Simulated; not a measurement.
Ti4AlN3 (P6₃/mmc, No. 194) was calculated with r²SCAN (PAW).

Run with plane-wave cutoff 560 eV, 24×24×4 k mesh (along the axes of the cell as run), Fermi–Dirac smearing 0.05 eV, no spin polarisation, scalar-relativistic PAW data made under PBE.

The cell is scaled about its equilibrium volume:

Shape and atoms are relaxed at each volume.

```tsv
V (Å³/atom)	P (GPa)	c (Å)	a (Å)
10.800	9.44	23.066	2.941
11.025	4.47	23.236	2.961
11.250	0.01	23.407	2.980
11.475	-4.01	23.577	2.999
11.700	-7.60	23.747	3.017
```

Note: the run has no spin polarisation, so it can have missed a magnetic state; the bulk modulus comes from volumes at which shape and atoms were relaxed.
